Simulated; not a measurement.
Take a 12-atom supercell of RuO$_{2}$ in the rutile structure (space group P4_2/mnm, No. 136) at its relaxed geometry as the base.

```
RuO2
1.0
    4.52339     0.00000    -3.11902
    0.00000     4.52339    -3.11902
    0.00000     4.52339     3.11902
Ru O
4 8
Direct
  0.50000   0.75000   0.75000
  0.50000   0.25000   0.25000
  0.00000   0.00000   0.00000
  0.00000   0.50000   0.50000
  0.80567   0.75000   0.05567
  0.80567   0.25000   0.55567
  0.30567   0.19433   0.50000
  0.30567   0.69433   0.00000
  0.69433   0.80567   0.50000
  0.69433   0.30567   0.00000
  0.19433   0.75000   0.44433
  0.19433   0.25000   0.94433
```

Computed with PBE, no spin-orbit coupling.

One neutral defect a cell, atoms relaxed at fixed cell.

One change was made to it. Results:

```tsv
quantity	base	after
pressure	0.0 GPa	-0.9 GPa
largest displacement of a host atom from its site in the perfect cell	–	0.04 Å
```

**Question.** Which of these changes matches the shifts?
(A) Ga on a Ru site
(B) Ru on a O site (antisite)
(C) Fe on a Ru site, symmetric start
(D) Li interstitial (started 1.72 Å from the nearest host atom)
(E) Bi on a Ru site, symmetric start

**Answer.** A, Ga on a Ru site. For comparison, the pressure in the other runs: Ru on a O site (antisite) gives 21.0 GPa; Li interstitial (started 1.72 Å from the nearest host atom) gives 10.3 GPa; Bi on a Ru site, symmetric start gives 25.4 GPa; Fe on a Ru site, symmetric start gives -5.0 GPa.

The cell is small, so the values are those of an ordered compound at a high defect concentration; dilute-limit values will differ. Defects with a symmetric start kept the site's symmetry and may sit on a saddle; the others started slightly shaken. No Hubbard U is applied and the magnetic state is the run's own (FeRu3O8 magnetic); small cells can't hold the antiferromagnetic order that many such compounds have, so gaps and moments can be off. Spin-polarised in the final run: Fe on a Ru site; the other runs are not.
